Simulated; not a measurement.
We look at the formation energy of AgBr (rock salt, Fm-3m) from the elements. Reaction: Br (Cmce) + Ag (fcc) → AgBr (rock salt). Negative: the products are lower in energy. The value is per atom of the solid.

AgBr (rock salt, Fm-3m), 2 atoms in the cell, k-point mesh 10×10×10 on the run's own vectors.
```yaml
crystal:
  lattice:
    - [0.00000, 2.86550, 2.86550]
    - [2.86550, 0.00000, 2.86550]
    - [2.86550, 2.86550, 0.00000]
  atoms:
    - { symbol: Ag, position: [0.00000, 0.00000, 0.00000] }
    - { symbol: Br, position: [0.50000, 0.50000, 0.50000] }
```

Br (Cmce), 4 atoms in the cell, k-point mesh 10×10×4 on the run's own vectors. Conventional cell: a = 6.9814 Å, b = 4.1470 Å, c = 8.5786 Å, α = β = γ = 90.00°.

Ag (fcc, Fm-3m), 1 atom in the cell, k-point mesh 26×26×26 on the run's own vectors. Conventional cell: a = b = c = 4.073 Å, α = β = γ = 90.00°.

Computed with an electronic-structure code (plane waves, PAW), the program's default PAW set, cutoff 420 eV, 500 eV for r2SCAN. The structures are at rest with PBE+D3(BJ); other levels are single points on them. HSE06 runs on coarser k-point meshes, mended by the PBE difference between the two meshes. Some cells are metallic or hold partly filled levels, where a hybrid on a coarse mesh is less sure. Neutral cells; Fermi-Dirac smearing of at most 0.10 eV in the solids, energies taken to zero width. The lattices are those relaxed with PBE+D3(BJ), so at other levels the solids can be strained, which adds to the spread. A dispersion term (D3(BJ), or D4 for r2SCAN) was computed beside these levels and is taken off wherever the name lacks it. No zero-point or thermal terms.

Task: What is the computed value (r2SCAN+D4)?

Result: -0.45 eV/atom, for Br (Cmce) + Ag (fcc) → AgBr (rock salt).

Task: What do the other levels give, and how wide is the spread?

Result: 
```csv
Method,value (eV/atom),less r2SCAN+D4
PBE,-0.33,0.12
r2SCAN,-0.46,-0.01
HSE06,-0.51,-0.06
```

The levels span 0.18 eV/atom, from HSE06 (-0.51) to PBE (-0.33).

The program is a first-principles code.
